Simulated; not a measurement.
Step 2 of the relaxation of N interstitial in fcc Al, charge 0: positions (Å) and forces (eV/Å). Calculation: PBE, PAW (plane waves to 420 eV). 4×4×4 shifted k-points, no spin polarisation. The relaxation began from host sites. No random moves were made, so the site's symmetry is held. Other starts of this defect can end lower.

```
109
Lattice="12.1259 0.0000 0.0000 0.0000 12.1259 0.0000 0.0000 0.0000 12.1259" Properties=species:S:1:pos:R:3:forces:R:3 pbc="T T T"
Al     0.0000     0.0000    -0.0212    0.0000    0.0000   -0.2512
Al     0.0000     2.0422     2.0210    0.0000    0.2512    0.0000
Al     2.0422     0.0000     2.0210    0.2512    0.0000    0.0000
Al     2.0222     2.0222    -0.0012    0.0037    0.0037   -0.0037
Al     0.0000     0.0000     4.0631    0.0000    0.0000    0.2512
Al     0.0000     2.0228     6.0665    0.0000    0.0000   -0.0022
Al     2.0228     0.0000     6.0665    0.0000    0.0000   -0.0022
Al     2.0222     2.0222     4.0432    0.0037    0.0037    0.0037
Al     0.0000     0.0000     8.0839    0.0000    0.0000    0.0000
Al     0.0000     2.0228    10.1013    0.0000    0.0000    0.0022
Al     2.0228     0.0000    10.1013    0.0000    0.0000    0.0022
Al     2.0210     2.0210     8.0839    0.0042    0.0042    0.0000
Al     0.0000     4.0455    -0.0018    0.0000   -0.0022    0.0000
Al     0.0000     6.0629     2.0210    0.0000    0.0000    0.0000
Al     2.0228     4.0455     2.0210    0.0000   -0.0022    0.0000
Al     2.0210     6.0629     0.0000    0.0042    0.0000   -0.0042
Al     0.0000     4.0455     4.0438    0.0000   -0.0022    0.0000
Al     0.0000     6.0629     6.0588    0.0000    0.0000    0.0107
Al     2.0165     4.0369     6.0579    0.0005    0.0035    0.0035
Al     2.0210     6.0629     4.0419    0.0042    0.0000    0.0042
Al     0.0000     4.0378     8.0839    0.0000    0.0107    0.0000
Al     0.0000     6.0629    10.1090    0.0000    0.0000   -0.0107
Al     2.0165     4.0369    10.1100    0.0005    0.0035   -0.0035
Al     2.0221     6.0629     8.0839    0.0000    0.0000    0.0000
Al     0.0000     8.0803    -0.0018    0.0000    0.0022    0.0000
Al     0.0000    10.0837     2.0210    0.0000   -0.2512    0.0000
Al     2.0228     8.0803     2.0210    0.0000    0.0022    0.0000
Al     2.0222    10.1036    -0.0012    0.0037   -0.0037   -0.0037
Al     0.0000     8.0803     4.0438    0.0000    0.0022    0.0000
Al     0.0000    10.1031     6.0665    0.0000    0.0000   -0.0022
Al     2.0165     8.0890     6.0579    0.0005   -0.0035    0.0035
Al     2.0222    10.1036     4.0432    0.0037   -0.0037    0.0037
Al     0.0000     8.0880     8.0839    0.0000   -0.0107    0.0000
Al     0.0000    10.1031    10.1013    0.0000    0.0000    0.0022
Al     2.0165     8.0890    10.1100    0.0005   -0.0035   -0.0035
Al     2.0210    10.1049     8.0839    0.0042   -0.0042    0.0000
Al     4.0455     0.0000    -0.0018   -0.0022    0.0000    0.0000
Al     4.0455     2.0228     2.0210   -0.0022    0.0000    0.0000
Al     6.0629     0.0000     2.0210    0.0000    0.0000    0.0000
Al     6.0629     2.0210     0.0000    0.0000    0.0042   -0.0042
Al     4.0455     0.0000     4.0438   -0.0022    0.0000    0.0000
Al     4.0369     2.0165     6.0579    0.0035    0.0005    0.0035
Al     6.0629     0.0000     6.0588    0.0000    0.0000    0.0107
Al     6.0629     2.0210     4.0419    0.0000    0.0042    0.0042
Al     4.0378     0.0000     8.0839    0.0107    0.0000    0.0000
Al     4.0369     2.0165    10.1100    0.0035    0.0005   -0.0035
Al     6.0629     0.0000    10.1090    0.0000    0.0000   -0.0107
Al     6.0629     2.0221     8.0839    0.0000    0.0000    0.0000
Al     4.0369     4.0369     0.0045    0.0035    0.0035   -0.0005
Al     4.0378     6.0629     2.0210    0.0107    0.0000    0.0000
Al     6.0629     4.0378     2.0210    0.0000    0.0107    0.0000
Al     6.0629     6.0629    -0.0011    0.0000    0.0000    0.0000
Al     4.0369     4.0369     4.0375    0.0035    0.0035    0.0005
Al     4.0413     6.0629     6.0623   -0.0021    0.0000   -0.0021
Al     6.0629     4.0413     6.0623    0.0000   -0.0021   -0.0021
Al     6.0629     6.0629     4.0431    0.0000    0.0000    0.0000
Al     4.0413     4.0413     8.0839   -0.0021   -0.0021    0.0000
Al     4.0413     6.0629    10.1055   -0.0021    0.0000    0.0021
Al     6.0629     4.0413    10.1055    0.0000   -0.0021    0.0021
Al     6.0629     6.0629     8.0839    0.0000    0.0000    0.0000
Al     4.0369     8.0890     0.0045    0.0035   -0.0035   -0.0005
Al     4.0455    10.1031     2.0210   -0.0022    0.0000    0.0000
Al     6.0629     8.0880     2.0210    0.0000   -0.0107    0.0000
Al     6.0629    10.1049     0.0000    0.0000   -0.0042   -0.0042
Al     4.0369     8.0890     4.0375    0.0035   -0.0035    0.0005
Al     4.0369    10.1094     6.0579    0.0035   -0.0005    0.0035
Al     6.0629     8.0845     6.0623    0.0000    0.0021   -0.0021
Al     6.0629    10.1049     4.0419    0.0000   -0.0042    0.0042
Al     4.0413     8.0845     8.0839   -0.0021    0.0021    0.0000
Al     4.0369    10.1094    10.1100    0.0035   -0.0005   -0.0035
Al     6.0629     8.0845    10.1055    0.0000    0.0021    0.0021
Al     6.0629    10.1038     8.0839    0.0000    0.0000    0.0000
Al     8.0803     0.0000    -0.0018    0.0022    0.0000    0.0000
Al     8.0803     2.0228     2.0210    0.0022    0.0000    0.0000
Al    10.0837     0.0000     2.0210   -0.2512    0.0000    0.0000
Al    10.1036     2.0222    -0.0012   -0.0037    0.0037   -0.0037
Al     8.0803     0.0000     4.0438    0.0022    0.0000    0.0000
Al     8.0890     2.0165     6.0579   -0.0035    0.0005    0.0035
Al    10.1031     0.0000     6.0665    0.0000    0.0000   -0.0022
Al    10.1036     2.0222     4.0432   -0.0037    0.0037    0.0037
Al     8.0880     0.0000     8.0839   -0.0107    0.0000    0.0000
Al     8.0890     2.0165    10.1100   -0.0035    0.0005   -0.0035
Al    10.1031     0.0000    10.1013    0.0000    0.0000    0.0022
Al    10.1049     2.0210     8.0839   -0.0042    0.0042    0.0000
Al     8.0890     4.0369     0.0045   -0.0035    0.0035   -0.0005
Al     8.0880     6.0629     2.0210   -0.0107    0.0000    0.0000
Al    10.1031     4.0455     2.0210    0.0000   -0.0022    0.0000
Al    10.1049     6.0629     0.0000   -0.0042    0.0000   -0.0042
Al     8.0890     4.0369     4.0375   -0.0035    0.0035    0.0005
Al     8.0845     6.0629     6.0623    0.0021    0.0000   -0.0021
Al    10.1094     4.0369     6.0579   -0.0005    0.0035    0.0035
Al    10.1049     6.0629     4.0419   -0.0042    0.0000    0.0042
Al     8.0845     4.0413     8.0839    0.0021   -0.0021    0.0000
Al     8.0845     6.0629    10.1055    0.0021    0.0000    0.0021
Al    10.1094     4.0369    10.1100   -0.0005    0.0035   -0.0035
Al    10.1038     6.0629     8.0839    0.0000    0.0000    0.0000
Al     8.0890     8.0890     0.0045   -0.0035   -0.0035   -0.0005
Al     8.0803    10.1031     2.0210    0.0022    0.0000    0.0000
Al    10.1031     8.0803     2.0210    0.0000    0.0022    0.0000
Al    10.1036    10.1036    -0.0012   -0.0037   -0.0037   -0.0037
Al     8.0890     8.0890     4.0375   -0.0035   -0.0035    0.0005
Al     8.0890    10.1094     6.0579   -0.0035   -0.0005    0.0035
Al    10.1094     8.0890     6.0579   -0.0005   -0.0035    0.0035
Al    10.1036    10.1036     4.0432   -0.0037   -0.0037    0.0037
Al     8.0845     8.0845     8.0839    0.0021    0.0021    0.0000
Al     8.0890    10.1094    10.1100   -0.0035   -0.0005   -0.0035
Al    10.1094     8.0890    10.1100   -0.0005   -0.0035   -0.0035
Al    10.1049    10.1049     8.0839   -0.0042   -0.0042    0.0000
N      0.0000     0.0000     2.0210    0.0000    0.0000    0.0000
```

The cell's energy here lies 0.017 eV above the relaxed end, reached after 4 steps.
